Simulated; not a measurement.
**Pressure series in BaAg2GeS4**

Base system: BaAg2GeS4 (space group I-42m, No. 121).

```yaml
crystal:
  lattice:
    - [-3.42299, 3.42299, 4.13971]
    - [3.42299, -3.42299, 4.13971]
    - [3.42299, 3.42299, -4.13971]
  atoms:
    - { symbol: Ge, position: [0.50000, 0.50000, 0.00000] }
    - { symbol: Ag, position: [0.75000, 0.25000, 0.50000] }
    - { symbol: Ag, position: [0.25000, 0.75000, 0.50000] }
    - { symbol: S, position: [0.53362, 0.53362, 0.37930] }
    - { symbol: S, position: [0.46638, 0.84569, 0.00000] }
    - { symbol: S, position: [0.15431, 0.15431, 0.62070] }
    - { symbol: S, position: [0.84569, 0.46638, 0.00000] }
    - { symbol: Ba, position: [0.00000, 0.00000, 0.00000] }
```

Cell and atoms are relaxed at each pressure.

All numbers come from an electronic-structure code, PBE, PAW, cutoff 420 eV, scalar-relativistic without spin-orbit coupling.

| variant | band gap | width of the top valence band | volume per atom |
|---|---|---|---|
| base | 0.55 eV | 1.29 eV | 24.25 Å³ |
| pressure 0.3 GPa | 0.55 eV | 1.31 eV | 24.09 Å³ |
| pressure 0.7 GPa | 0.54 eV | 1.34 eV | 23.87 Å³ |
| pressure 1.5 GPa | 0.52 eV | ___ | 23.47 Å³ |
| pressure 3 GPa | 0.51 eV | 1.48 eV | ___ |
| pressure 5 GPa | ___ | 1.58 eV | 22.03 Å³ |
| pressure 7.5 GPa | 0.47 eV | 1.69 eV | 21.22 Å³ |
| pressure 10 GPa | 0.47 eV | 1.79 eV | 20.53 Å³ |

Task: Fill in the withheld entries from the trend.

Result: 
- pressure 1.5 GPa, width of the top valence band: 1.39 eV
- pressure 3 GPa, volume per atom: 22.80 Å³
- pressure 5 GPa, band gap: 0.49 eV

Load acts through the strain it causes; cell and atoms are relaxed under it. Whether these cells are dynamically stable was not tested. No other phases were tried under pressure.
